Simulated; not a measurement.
# Amorphous Ge-Sb-Te (Ge$_{8}$Sb$_{16}$Te$_{32}$)

A CHGNet melt-quench gave the starting glass, which DFT then relaxed. The hot cell started wider than the set density and was brought back towards it in steps. It is the lowest in DFT energy of 4 quenches. It is a model cell: composition and starting density were chosen by hand, and all elements were melted together. The geometry includes D3(BJ) dispersion. It was annealed in between by ab initio MD, 121 steps of 3.0 fs from 605 K.

Computed with PBE-D3(BJ), scalar-relativistic without spin-orbit coupling, PAW (unnamed code default set, large-core Te) (plane waves to 420 eV). Geometry, pressure, stress and energy are those of the PBE run. Its sampling: a 2×2×2 Γ-centred mesh; Fermi-Dirac width 0.05 eV; no spin polarisation. The levels at the Fermi energy are partly filled. A closed spacing in one fast-quenched cell at PBE doesn't show the material to be a metal.

```json
{
 "number_of_atoms_in_the_cell": "56",
 "Density (volume relaxed, with D3(BJ))": "6.16 g/cm³",
 "volume_per_atom": "31.84 Å³",
 "Pressure on a 2×2×2 Γ-centred mesh": "0.08 GPa",
 "Largest force and stress component on that mesh (the relaxation ran on one k-point at (1/4, 1/4, 1/4))": "0.18 eV/Å and 0.5 GPa",
 "Gap on a 2×2×2 Γ-centred mesh (PBE)": "within the smearing (under twice its width)"
}
```

Bonds are counted up to Ge-Ge 2.85 Å, Ge-Sb 3.11 Å, Ge-Te 3.04 Å, Sb-Sb 3.34 Å, Sb-Te 3.40 Å, Te-Te 3.31 Å.

| Quantity | Value |
|---|---|
| Mean coordination of Ge | 3.00 (8 with 3) |
| Mean coordination of Sb | 4.62 (1 with 3, 6 with 4, 7 with 5, 2 with 6) |
| Mean coordination of Te | 3.25 (4 with 2, 16 with 3, 12 with 4) |
| Mean Sb-Te bond | 3.029 Å (spread 0.144 Å, 69 counted) |
| Mean Ge-Te bond | 2.820 Å (spread 0.061 Å, 23 counted) |

Its density started from a set value of 6.04 g/cm³. Cooling (nominally 40 K/ps over its main leg) ran many orders faster than in experiment, which tends to leave more defects and strain. One small periodic cell is one sample of the glass; other quenches scatter about these values. The volume was free in the relaxation, at fixed shape. On a 2×2×2 Γ-centred mesh force components of up to 0.18 eV/Å stay, since the relaxation ran on one k-point at (1/4, 1/4, 1/4).
